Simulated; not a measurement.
**Mn2Ge: non-magnetic**

The reference is Mn2Ge (space group P6_3/mmc, No. 194; a = 4.1096 Å, c = 4.9748 Å; ferromagnetic; a cell from a computed database, its experimental status unchecked).

Now apply this change: the non-magnetic state is imposed and the cell is relaxed again.

The values are results of PBEsol (PAW, spin-orbit coupling left out), not measurements. k-mesh 13×13×10 (Γ-centred); smearing 0.05 eV (Fermi–Dirac).

```tsv
quantity	base	changed	shift
volume per atom	12.13 Å³	11.51 Å³	-0.62 Å³
lattice parameter a	4.110 Å	4.115 Å	+0.005 Å
c/a ratio	1.211	1.145	-0.066
space group (of the atoms, moments ignored)	P6_3/mmc (No. 194)	P6_3/mmc (No. 194)	–
shortest interatomic distance	2.373 Å	2.355 Å	-0.0173 Å
energy relative to the base (σ→0) (to 0.01 eV only)	0.00 eV/atom	+0.15 eV/atom	+0.15 eV/atom
band gap	zero	zero	–
```

The magnetic state is the one reached from the starting moments; the real material's order can differ, and small cells can't hold many antiferromagnetic ones. No phonon test of stability was made. Spin-polarised in the final run: base; the other runs are not. The non-magnetic state has a high density of states at the Fermi level, and the ferromagnetic state lies lower in energy at this level of theory.
